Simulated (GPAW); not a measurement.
## Several settings converged on Zr (P6_3/mmc, 2 atoms in the cell)

```xyz
2
Lattice="1.6231 -2.8112 0.0000 1.6231 2.8112 0.0000 0.0000 0.0000 5.1757" Properties=species:S:1:pos:R:3 pbc="T T T"
Zr     1.6231     0.9371     1.2939
Zr     1.6231    -0.9371     3.8818
```

Base method: PBE, GPAW PAW datasets PBE (gpaw-data 1.0.1) (plane waves; GPAW).

Base settings: mode = pw; ecut = 550 eV; xc = PBE; kpts = 6 6 3; mesh shift (steps) = 0 0 0; occupations.name = methfessel-paxton; occupations.width = 0.1 eV; occupations.order = 0; nbands = -8; convergence.density = 1e-05 e/electron.

The count of work is k-points × plane waves × bands × iterations; it is no time. Core times come from one kind of shared machine, to one figure; runs under 30 s give none.

**The force threshold of a relaxation**

On Zr (P-3m1, 2 atoms in the cell): one atom moved by 0.15 angstrom.

In this ladder: optimizer = BFGS.

The mesh stays at the base's, so the ladder's end is converged at best in this setting alone.

Only quantities that move along the ladder and can be compared are tabulated.

| fmax | free energy less the last step's (meV/atom) | largest force left (eV/Å) | relaxation steps |
|---|---|---|---|
| 0.2 eV/Å | 3.16 | 0.1686 | 2 |
| 0.05 eV/Å | 0.02 | 0.0171 | 4 |
| 0.02 eV/Å | 0.02 | 0.0171 | 4 |
| 0.005 eV/Å | 0.00 | 0.0013 | 5 |
| 0.001 eV/Å | 0.00 | 0.0003 | 9 |

Coarsest fmax that holds the largest force left within 0.02 eV/Å of the last step, with all finer ones: 0.05 eV/Å; the step before is off by 0.17 eV/Å.

Coarsest fmax that holds the free energy within 0.2 meV/atom of the last step, with all finer ones: 0.05 eV/Å; the step before is off by 3.2 meV/atom.

**The size of a vacancy's supercell**

On Zr (P6_3/mmc, 2 atoms in the cell), and larger cells.

Steps: 1 x 1 x 1 supercell, one Zr atom taken out, nothing relaxed; 2 x 1 x 1 supercell, one Zr atom taken out, nothing relaxed; and so on, with the mesh thinned to 3 6 3, 3 3 3 and 3 3 2. The last mesh is denser along c than in proportion, so the last change in energy mixes the effects of cell size and of a coarse mesh.

Only quantities that move along the ladder and can be compared are tabulated.

| atoms | unrelaxed vacancy energy (eV) | count of work / last | core time / last (rough) |
|---|---|---|---|
| 2 | 1.868 | 0.029 | – |
| 4 | 2.335 | 0.22 | 0.1 |
| 8 | 2.436 | 0.20 | 0.1 |
| 16 | 2.198 | 1.0 | 1 |

Smallest size that holds the unrelaxed vacancy energy within 0.1 eV: not settled: the last two steps still differ by 0.24 eV, over half the tolerance, so the ladder does not show it.

On the base run: the starting cell has typed, rounded lattice constants, without a prior relaxation at this level. Its lattice was rescaled by up to half a per cent. Without a gap this mesh is coarse (it stands for a supercell whose shortest vector is 16 Å).
